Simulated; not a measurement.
Defect: Ti-vacancy pair (Ti on one host Nb site, one Nb site vacant) in bcc Nb, neutral cell. The step: the Ti atom itself jumps into the vacancy (Ti-vacancy distance between ideal sites 2.87 Å throughout); the atom moves 2.52 Å along (0.43, 0.43, 0.46) of the unit cell; the moving atom starts with neighbours Nb at 2.85, 2 Nb at 2.88, 2 Nb at 2.92, Nb at 2.94, Nb at 2.97, 2 Nb at 3.12, Nb at 3.21, 2 Nb at 3.40, Nb at 3.42 Å and ends with Nb at 2.85, 2 Nb at 2.88, 2 Nb at 2.92, Nb at 2.94, Nb at 2.97, 2 Nb at 3.12, Nb at 3.21, 2 Nb at 3.40, Nb at 3.42 Å. DFT values are from the program (plane-wave PAW, 420 eV unless said) in a cell of 36 host sites, spin-restricted, static, with no finite-size correction. Forms of the defect that were not tried may lie lower. For the PBE band: the saddle point's order was not checked, and it lies on a symmetry element of the cell, where a band can be held.

```csv
Level,Forward barrier (eV),Cost of the band or of the saddle's single point
"CHGNet universal potential (has no charge state), its own band",0.40,-
"PBE, a 2×2×3 k-point mesh shifted by half a step, band relaxed",0.40,about 40 core-minutes (a rough figure)
"PBE, a 3×3×4 k-point mesh shifted by half a step, same geometries",0.48,very roughly 4 core-minutes
"r2SCAN at 500 eV, a 2×2×3 k-point mesh shifted by half a step, same geometries",___,around 4 core-minutes (rough)
```

Problem. What belongs in the gaps?

Solution. 
- r2SCAN at 500 eV, a 2×2×3 k-point mesh shifted by half a step, same geometries, Forward barrier (eV): 0.42

The program is an electronic-structure code.
